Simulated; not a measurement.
The reference is FePt (space group P4/mmm, No. 123; a = 2.731 Å, c = 3.763 Å; ferromagnetic; relaxed with 0.1 eV smearing). Axes: x, y, z lie along a, b, c of the conventional cell.

Calculations: unnamed code, PBE, PAW, cutoff 420 eV, no spin-orbit coupling.

Now apply this change: tensor shear ε_yz = +2.97 % (engineering shear γ = 0.0594), atoms relaxed at fixed cell.

Question: Predict the stress tensor and what it implies for the stiffness.

Answer: Stress of the strained cell less that of the base (GPa, compression positive):
```
    0.8     0.0     0.0
    0.0     0.6    -6.5
    0.0    -6.5     1.3
```

Then −Δσ/γ with γ = 2ε = 0.0594 gives secant stiffness values (nonlinear terms included at this strain): C44 ≈ 110 GPa.

As a check, the harmonic strain energy −½ V₀ Δσ:ε is 17 meV/atom; the computed energy rise is 17 meV/atom.

The magnetic state is the one reached from the starting moments; the real material's order can differ, and small cells can't hold many antiferromagnetic ones. Stability against distortions was not tested.
